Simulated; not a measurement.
DFT, PBE, plane waves, the program's default PAW files: fcc Cu, atoms displaced (Cu40), 40 atoms. Basis and mesh were picked for this test and aren't claimed converged.

```json
{
 "cell": "3.62, 3.62, 36.15 Å; 90, 90, 90°",
 "distance_to_the_nearest_atom": "2.46 to 2.53 Å",
 "task": "single point",
 "k mesh": "8×8×1",
 "hamiltonian.xc": "pbe",
 "kind_of_files": "paw",
 "scf.occupations.method": "fermi_dirac",
 "scf.occupations.width": "0.1 eV",
 "output.forces": "true",
 "memory maximum (--max-ram)": "200GiB",
 "accuracy": "medium (default)",
 "basis.precision": "auto (default)",
 "basis.xc_grid": "2 (default)",
 "scf.eigensolver.kind": "auto (default)",
 "scf.convergence.dr2_threshold": "4.72416e-07 (default)",
 "scf.lower_state_search": "light (default)",
 "k-points after symmetry": "34",
 "bands_at_the_start": "420",
 "electrons": "760",
 "plane waves at Γ": "9193",
 "cutoff (eV)": "420",
 "FFT grid": "25×25×243",
 "symmetry_operations": "1"
}
```

Settings of this run: scf.mixing.algorithm = auto, scf.mixing.preconditioner = none; 88 threads.

```tsv
iteration	dr2 (eV)	Hψ
1	3.36e-3	40008
2	4.92e-1	37137
3	1.94e1	26231
4	1.25e0	24896
5	3.58e-2	19676
6	9.25e-1	17328
7	1.22e-3	15998
8	6.78e-4	13622
9	3.96e-4	13644
10	1.02e-4	14280
11	2.55e-5	14231
12	4.26e-5	17215
13	3.24e-4	13634
14	9.64e-5	13628
15	9.52e-5	13622
16	2.01e-5	13622
17	3.80e-6	13622
18	3.29e-6	13625
19	1.40e-6	13630
20	9.31e-7	13622
21	2.21e-6	13625
22	5.50e-6	13630
23	5.40e-7	13622
24	7.86e-8	22475
```

It converged after 24 SCF iterations.

Task: Which change of one setting makes this cycle converge in far fewer steps?

Result: One answer among several that fit: scf.mixing.preconditioner = ldos (7 SCF iterations) or scf.mixing.preconditioner = auto (default) (8 SCF iterations) or scf.mixing.preconditioner = kerker_dos (8 SCF iterations), all else kept; the first takes 11 s against 23 s on an otherwise empty node (AMD EPYC (Zen 5)). The other changes of this size gave: scf.mixing.preconditioner = kerker (11); scf.mixing.preconditioner = local_kerker (14); scf.mixing.algorithm = broyden (31). In that run the program took: scf.mixing.algorithm MSR1, scf.eigensolver.kind band_cg, --slots 34, --kpoint-pools 1. The first change moves the result by: energy under 0.001 meV/atom, forces (largest component) 0.020 meV/Å.

Keys are those of the program.
